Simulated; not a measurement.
Starting structure for SiH2 on the (111) surface of silicon (2x2 Si adatom at T4; a constructed slab, bottom: 4 H on 4 bottom sites), one in a cell of 52 Å², started at the site 'top Si #2'.

```
CELL_PARAMETERS angstrom
      7.73575     0.00000     0.00000
     -3.86787     6.69935     0.00000
      0.00000     0.00000    32.50000
ATOMIC_POSITIONS crystal
  Si 0.00000 0.00000 0.34132
  Si 0.50000 0.00000 0.34132
  Si 0.00000 0.50000 0.34132
  Si 0.50000 0.50000 0.34132
  Si 0.16667 0.33333 0.36561
  Si 0.66667 0.33333 0.36561
  Si 0.16667 0.83333 0.36561
  Si 0.66667 0.83333 0.36561
  Si 0.16722 0.33278 0.43868
  Si 0.66557 0.33278 0.43868
  Si 0.16722 0.83443 0.43868
  Si 0.66667 0.83333 0.43721
  Si 0.33333 0.16667 0.46410
  Si 0.83159 0.16318 0.46205
  Si 0.33682 0.66841 0.46205
  Si 0.83159 0.66841 0.46205
  Si 0.33333 0.16667 0.53763
  Si 0.82740 0.15479 0.53489
  Si 0.34521 0.67260 0.53489
  Si 0.82740 0.67260 0.53489
  Si 0.00130 0.00065 0.56303
  Si 0.49935 0.00065 0.56303
  Si 0.00000 0.50000 0.54753
  Si 0.49935 0.49870 0.56303
  Si 0.97733 0.98866 0.63734
  Si 0.51134 0.98866 0.63734
  Si 0.00000 0.50000 0.61796
  Si 0.51134 0.52267 0.63734
  Si 0.15822 0.34178 0.65269
  Si 0.68356 0.34178 0.65269
  Si 0.15822 0.81644 0.65269
  Si 0.66667 0.83333 0.67245
  H  0.00112 0.00056 0.29505
  H  0.49944 0.00056 0.29505
  H  0.00000 0.50000 0.29505
  H  0.49944 0.49888 0.29505
  Si 0.00000 0.50000 0.69280
  Si 0.66667 0.83333 0.74203
  H  0.81533 0.83333 0.77126
  H  0.51801 0.83333 0.77126
```

All values below come from PBE (plane waves to 420 eV, PAW).

Set-up: 40 atoms, 12.9 Å thick at the start with caps and adatoms under the adsorbate (thin: gaps and levels are the slab's own); mesh 3x3x1; 0.01 eV smearing; dipole correction on; 20 atoms held, the rest relaxed; start symmetry kept, larger cells not searched; no spin, no spin-orbit, no U, no dispersion correction. Held atoms (counted from 1): 1, 2, 3, 4, 5, 6, 7, 8, 9, 10, 11, 12, 13, 14, 15, 16, 33, 34, 35, 36.

**Question.** Which atoms move most when this structure relaxes, how far, and what energy is gained?

**Answer.** the energy falls by 2.14 eV; the adsorbate broke or entered a bond of the host. At the end it is bonded to 2 Si. In PBE this state lies 0.07 eV over the lowest of the starts that converged ('over Si at depth 1.3 Å', where the adsorbate broke or entered a bond of the host). Moves over a fifth of the largest (Å, atoms counted from 1):

```csv
atom,Δx,Δy,Δz
Si37,0.00,-1.08,0.63
Si38,0.00,1.04,-0.49
H39,0.07,0.61,-0.68
H40,-0.07,0.61,-0.68
Si31,0.00,0.11,-0.38
Si32,0.00,0.03,-0.38
```

Path of the relaxation:

```csv
step,E − E_final (eV),largest force component (eV/Å)
1,2.139,0.699
4,1.513,0.409
6,1.362,0.581
9,1.034,0.663
11,0.505,0.895
14,0.044,0.187
16,0.005,0.088
19,0.000,0.022
```
